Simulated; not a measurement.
Results of HSE06 (PAW) for spinel HgCr2O4.

Numerical settings: plane-wave cutoff 460 eV, 6×6×6 k mesh, Fermi–Dirac smearing 0.01 eV, spin-polarised with parallel moments, scalar-relativistic PAW data made under PBE.

Computed at the level's own relaxed cell.

Task: Estimate the band gap, smallest direct gap on the k points sampled and equilibrium lattice constant a that the calculation returns.

Result: 
band gap: 2.44 eV (on the SCF k mesh)
smallest direct gap on the k points sampled: 3.11 eV
equilibrium lattice constant a: 8.667 Å

Note: the magnetic order was assumed, not searched for or taken from measurement.

Spin–orbit coupling is not included.

Computing time: very roughly 2.3 core-hours.
